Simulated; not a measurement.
Start of a relaxation of AlAs/ZnSe (001) superlattice on AlAs, mixed-anion interfaces in a 1x2 pattern:

```
CELL_PARAMETERS angstrom
      4.05122     0.00000     0.00000
      0.00000     8.10244     0.00000
      0.00000     0.00000    34.41393
ATOMIC_POSITIONS crystal
  Se 0.50000 0.00000 0.00000
  As 0.50000 0.50000 0.00000
  Al 0.50000 0.25000 0.04160
  Al 0.50000 0.75000 0.04160
  As 0.00000 0.25000 0.08321
  As 0.00000 0.75000 0.08321
  Al 0.00000 0.00000 0.12481
  Al 0.00000 0.50000 0.12481
  As 0.50000 0.00000 0.16642
  As 0.50000 0.50000 0.16642
  Al 0.50000 0.25000 0.20802
  Al 0.50000 0.75000 0.20802
  As 0.00000 0.25000 0.24963
  As 0.00000 0.75000 0.24963
  Al 0.00000 0.00000 0.29123
  Al 0.00000 0.50000 0.29123
  As 0.50000 0.00000 0.33284
  As 0.50000 0.50000 0.33284
  Al 0.50000 0.25000 0.37444
  Al 0.50000 0.75000 0.37444
  As 0.00000 0.25000 0.41605
  As 0.00000 0.75000 0.41605
  Al 0.00000 0.00000 0.45765
  Al 0.00000 0.50000 0.45765
  Se 0.50000 0.00000 0.49926
  As 0.50000 0.50000 0.49926
  Zn 0.50000 0.25000 0.54099
  Zn 0.50000 0.75000 0.54099
  Se 0.00000 0.25000 0.58272
  Se 0.00000 0.75000 0.58272
  Zn 0.00000 0.00000 0.62444
  Zn 0.00000 0.50000 0.62444
  Se 0.50000 0.00000 0.66617
  Se 0.50000 0.50000 0.66617
  Zn 0.50000 0.25000 0.70790
  Zn 0.50000 0.75000 0.70790
  Se 0.00000 0.25000 0.74963
  Se 0.00000 0.75000 0.74963
  Zn 0.00000 0.00000 0.79136
  Zn 0.00000 0.50000 0.79136
  Se 0.50000 0.00000 0.83309
  Se 0.50000 0.50000 0.83309
  Zn 0.50000 0.25000 0.87481
  Zn 0.50000 0.75000 0.87481
  Se 0.00000 0.25000 0.91654
  Se 0.00000 0.75000 0.91654
  Zn 0.00000 0.00000 0.95827
  Zn 0.00000 0.50000 0.95827
```

Computed with PBE (plane waves to 420 eV, PAW). No spin–orbit coupling. Its k-point mesh 6×3×1, Fermi–Dirac width 0.01 eV.

Held fixed: cell quantities a, b, angles; free forces relaxed under 0.025 eV/Å.

Task: What does it relax into, and how much energy is released?

Result: The energy falls by 0.270 eV, and the end has space group Pmm2, which the start had and the run cannot lower.

```
CELL_PARAMETERS angstrom
      4.05122     0.00000     0.00000
      0.00000     8.10244     0.00000
      0.00000     0.00000    34.40564
ATOMIC_POSITIONS crystal
  Se 0.50000 0.00000 0.00110
  As 0.50000 0.50000 0.99922
  Al 0.50000 0.25984 0.04184
  Al 0.50000 0.74016 0.04184
  As 0.00000 0.24689 0.08322
  As 0.00000 0.75311 0.08322
  Al 0.00000 0.00000 0.12548
  Al 0.00000 0.50000 0.12413
  As 0.50000 0.00000 0.16692
  As 0.50000 0.50000 0.16589
  Al 0.50000 0.25128 0.20798
  Al 0.50000 0.74872 0.20798
  As 0.00000 0.25125 0.24957
  As 0.00000 0.74875 0.24957
  Al 0.00000 0.00000 0.29072
  Al 0.00000 0.50000 0.29158
  As 0.50000 0.00000 0.33222
  As 0.50000 0.50000 0.33325
  Al 0.50000 0.24793 0.37433
  Al 0.50000 0.75207 0.37433
  As 0.00000 0.25147 0.41592
  As 0.00000 0.74853 0.41592
  Al 0.00000 0.00000 0.45587
  Al 0.00000 0.50000 0.45880
  Se 0.50000 0.00000 0.49882
  As 0.50000 0.50000 0.49828
  Zn 0.50000 0.26451 0.54126
  Zn 0.50000 0.73549 0.54126
  Se 0.00000 0.24628 0.58294
  Se 0.00000 0.75372 0.58294
  Zn 0.00000 0.00000 0.62558
  Zn 0.00000 0.50000 0.62385
  Se 0.50000 0.00000 0.66700
  Se 0.50000 0.50000 0.66574
  Zn 0.50000 0.25169 0.70805
  Zn 0.50000 0.74831 0.70805
  Se 0.00000 0.25133 0.74973
  Se 0.00000 0.74867 0.74973
  Zn 0.00000 0.00000 0.79090
  Zn 0.00000 0.50000 0.79188
  Se 0.50000 0.00000 0.83253
  Se 0.50000 0.50000 0.83363
  Zn 0.50000 0.24764 0.87473
  Zn 0.50000 0.75236 0.87473
  Se 0.00000 0.25116 0.91651
  Se 0.00000 0.74884 0.91651
  Zn 0.00000 0.00000 0.95596
  Zn 0.00000 0.50000 0.96070
```
